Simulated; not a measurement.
Short convergence ladders for CaCl2 (Pnnm, 6 atoms in the cell)

```xyz
6
Lattice="6.3303 0.0000 0.0000 0.0000 6.4851 0.0000 0.0000 0.0000 4.1913" Properties=species:S:1:pos:R:3 pbc="T T T"
Ca     3.1651     3.2425     2.0957
Ca     0.0000     0.0000     0.0000
Cl     4.9496     1.1371     2.0957
Cl     1.3807     5.3480     2.0957
Cl     1.7844     2.1054     0.0000
Cl     4.5458     4.3796     0.0000
```

Base method: LDA (PW92), default PAW files made with PBE (plane waves).

Base settings: basis.ecutwfc = 30.9 Ry; kpoints.mp_grid.grid = 4 4 6; hamiltonian.xc = lda; hamiltonian.pseudopotentials = {kind: paw} (the program's default PAW files); scf.occupations.method = fixed.

The count of work is k-points × plane waves × bands × iterations; it is no time. Core times come from one kind of shared machine, to one figure; runs under 30 s give none.

**The force threshold of a relaxation**

On CaCl₂ (P2, 6 atoms in the cell): one atom moved by 0.15 angstrom.

In this ladder: relax = atoms.

The mesh stays at the base's, so the ladder's end is converged at best in this setting alone.

Only quantities that move along the ladder and can be compared are tabulated.

| relax.f_tol | free energy less the last step's (meV/atom) | largest force left (eV/Å) | relaxation steps | core time / last (rough) |
|---|---|---|---|---|
| 0.2 eV/Å | 0.19 | 0.0124 | 3 | 0.4 |
| 0.05 eV/Å | 0.08 | 0.0198 | 6 | 0.7 |
| 0.02 eV/Å | 0.00 | 0.0019 | 7 | 0.8 |
| 0.001 eV/Å | 0.00 | 0.0003 | 9 | 1 |

Coarsest relax.f_tol that holds the largest force left within 0.005 eV/Å of the last step, with all finer ones: 0.02 eV/Å; the step before is off by 0.020 eV/Å.

Coarsest relax.f_tol that holds the free energy within 0.05 meV/atom of the last step, with all finer ones: 0.02 eV/Å; the step before is off by 0.08 meV/atom.

**The size of the supercell around a displaced atom**

On CaCl₂ (Pnnm, 6 atoms in the cell), and larger cells.

In this ladder: scf.occupations.method = fermi_dirac; scf.occupations.width = 0.0037 Ry.

Steps: 1 x 1 x 1 supercell, one Cl atom moved by 0.02 angstrom along z; 2 x 1 x 1 supercell, one Cl atom moved by 0.02 angstrom along z; 2 x 2 x 2 supercell (48 atoms), one Cl atom moved by 0.02 angstrom along z. The mesh is thinned in proportion. Only the last step thickens the cell along y and z.

Only quantities that move along the ladder and can be compared are tabulated.

| atoms | largest change of a force by the displacement (eV/Å) | count of work / last |
|---|---|---|
| 6 | 0.0465 | 0.086 |
| 12 | 0.0466 | 0.22 |
| 48 | 0.0545 | 1.0 |

Smallest size that holds the largest change of a force by the displacement within 0.005 eV/Å: not settled: the last two steps still differ by 0.0079 eV/Å, over half the tolerance, so the ladder does not show it.

On the base run: the starting cell comes from a database of computed structures (which also holds hypothetical and non-ambient phases and stackings), without a prior relaxation at this level. Its lattice was rescaled by up to half a per cent. In the base run, with a pressure of about -3 GPa the cell is away from its equilibrium volume at this level.

Keys are those of the program.
